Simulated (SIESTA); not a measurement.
Input and output of a self-consistent single point for CsBr (Pm-3m, 2 atoms in the cell) (SIESTA).

Level of theory: SIESTA with LDA PW92, numerical atomic orbitals DZP, PseudoDojo LDA standard norm-conserving potentials (rewritten from UPF to PSML).

```yaml
crystal:
  lattice:
    - [4.29000, 0.00000, 0.00000]
    - [0.00000, 4.29000, 0.00000]
    - [0.00000, 0.00000, 4.29000]
  atoms:
    - { symbol: Cs, position: [0.00000, 0.00000, 0.00000] }
    - { symbol: Br, position: [0.50000, 0.50000, 0.50000] }
```

Reference input (self-consistent single point, DFT, GGA PBE, numerical atomic orbitals DZP, PseudoDojo PBE standard norm-conserving potentials (rewritten from UPF to PSML)): XC.functional = GGA; XC.authors = PBE; potentials = PseudoDojo PBE standard; PAO.BasisSize = DZP; PAO.EnergyShift = 0.01 Ry; MeshCutoff = 300 Ry; kgrid.MonkhorstPack = 8 8 8; OccupationFunction = FD; ElectronicTemperature = 116.05 K; MaxSCFIterations = 150; SCF.Mixer.Method = Broyden; SCF.Mixer.Weight = 0.1. This run's input differs from it in these lines:

```diff
@@ -1,2 +1,2 @@
-# files in the folder: Cs.psml Br.psml (PseudoDojo PBE standard)
+# files in the folder: Cs.psml Br.psml (PseudoDojo LDA standard)
 SystemName  CsBr
@@ -22,4 +22,4 @@
 
-XC.functional                GGA
-XC.authors                   PBE
+XC.functional                LDA
+XC.authors                   PW92
 PAO.BasisSize                DZP
```

Output (repeated stretches shortened):

```
        iscf     Eharris(eV)        E_KS(eV)     FreeEng(eV)     dDmax    Ef(eV) dHmax(eV)
   scf:    1    -1069.606300    -1068.948524    -1068.948524  0.412083 -4.535067  2.562565
   scf:    2    -1069.101976    -1069.026899    -1069.026899  0.015254 -4.781488  2.171625
   scf:    3    -1069.286990    -1069.189071    -1069.189071  0.063911 -5.916714  0.414520
   scf:    4    -1069.193346    -1069.191247    -1069.191247  0.006987 -5.971647  0.344241
   scf:    5    -1069.198168    -1069.195198    -1069.195198  0.025477 -2.777110  0.008502
   [... 3 lines left out ...]
   scf:    9    -1069.195206    -1069.195205    -1069.195205  0.000278 -2.773025  0.001264
   scf:   10    -1069.195205    -1069.195205    -1069.195205  0.000093 -2.771841  0.000242
   scf:   11    -1069.195205    -1069.195205    -1069.195205  0.000023 -2.771708  0.000066
   scf:   12    -1069.195205    -1069.195205    -1069.195205  0.000004 -2.771689  0.000043
SCF Convergence by DM+H criterion
max |DM_out - DM_in|         :     0.0000042473
max |H_out - H_in|      (eV) :     0.0000428688
SCF cycle converged after 12 iterations

Using DM_out to compute the final energy and forces

siesta: E_KS(eV) =            -1069.1952

siesta: E_KS - E_eggbox =     -1069.1952

siesta: Atomic forces (eV/Ang):
     1    0.000000   -0.000000   -0.000000
     2    0.000000   -0.000000   -0.000000
   Tot    0.000000   -0.000000   -0.000000
   Max    0.000000
   Res    0.000000    sqrt( Sum f_i^2 / 3N )
   Max    0.000000    constrained

Stress tensor Voigt[x,y,z,yz,xz,xy] (kbar):       14.82       14.82       14.82        0.00        0.00       -0.00
(Free)E + p*V (eV/cell)    -1069.9254
Target enthalpy (eV/cell)    -1069.1952

siesta: Program's energy decomposition (eV):
siesta: FreeEng =     -1069.195205

   [... lines left out ...]
siesta:     0.009248   -0.000000    0.000000
siesta:    -0.000000    0.009248    0.000000
siesta:     0.000000    0.000000    0.009248

siesta: Cell volume =         78.953589 Ang**3

siesta: Pressure (static):
siesta:                Solid            Molecule  Units
siesta:          -0.00010073         -0.00010073  Ry/Bohr**3
siesta:          -0.00924829         -0.00924829  eV/Ang**3
siesta:         -14.81739863        -14.81739863  kBar
```

The run converged in 12 iterations. Against the reference run the pressure goes from 1.17 to -1.48 GPa and the gap on the mesh goes from 4.233 to 3.773 eV.

The starting cell has typed, rounded lattice constants, without a prior relaxation at this level. Values carry the incompleteness of an atom-centred basis. The basis of the alkali or alkaline-earth atoms may lack their empty d shell, which can raise the gap.
